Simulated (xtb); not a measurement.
xtb 6.7.1, GFN1-xTB: Al2(mu-H)2(OMe)4 (C[O][AlH][O]C.C[O][AlH][O]C), 24 atoms. The geometry is a generated start, not checked to be a minimum at this level.

```
Quantity                                                                                                       Result
------------------------  -------------------------------------------------------------------------------------------
method                                                                                                       GFN1-xTB
--acc                                                                                                     1 (default)
--etemp (K)                                                                                             300 (default)
detailed input (--input)  none: ANC optimiser, Lindh (1995) Hessian, microcycle=20, maxdispl=1.0, hlow=0.01 (default)
basis functions                                                                                                    80
valence electrons                                                                                                  60
```

```xyz
24

Al     1.1807     0.0877    -0.4333
Al    -1.1948    -0.1054     0.4613
H      0.1032     1.2275     0.1065
O      2.3833    -0.1677     0.6505
C      3.3559    -0.3915     1.6273
H      4.1647     0.3368     1.5216
H      2.9164    -0.2921     2.6219
H      3.7716    -1.3966     1.5216
O      1.3164     0.1872    -2.0653
C      1.3873     0.3002    -3.4539
H      1.3025     1.3496    -3.7470
H      2.3409    -0.0912    -3.8165
H      0.5742    -0.2627    -3.9206
H     -0.1084    -1.2467    -0.0526
O     -1.3482    -0.1078     2.0948
C     -1.4144    -0.0967     3.4883
H     -1.0638     0.8639     3.8735
H     -2.4455    -0.2530     3.8171
H     -0.7882    -0.8919     3.9004
O     -2.3875     0.0683    -0.6512
C     -3.3228     0.1957    -1.6788
H     -3.6253     1.2399    -1.7864
H     -2.8908    -0.1462    -2.6228
H     -4.2075    -0.4072    -1.4564
```

The structure is relaxed from this start with --opt LEVEL for the levels crude, sloppy, loose, lax, normal, tight, vtight, extreme, once each. Up to the end of the extreme run atoms move by at most 1.4 Å along an axis.

What is the loosest level that ends within 5 meV of the extreme run, and how many cycles does it take?

normal: 95 cycles against 118, ending 1.1 meV above.

```
level    cycles  energy above the extreme run (meV)  gradient norm (eV/Å)
-------  ------  ----------------------------------  --------------------
crude         9                                1800                  0.38
sloppy       51                                  20                  0.16
loose        55                                  14                  0.18
lax          57                                  12                 0.083
normal       95                                 1.1                 0.047
tight       107                                0.11                 0.012
vtight      114                          under 0.01                0.0042
extreme     118                                   —                0.0019
```
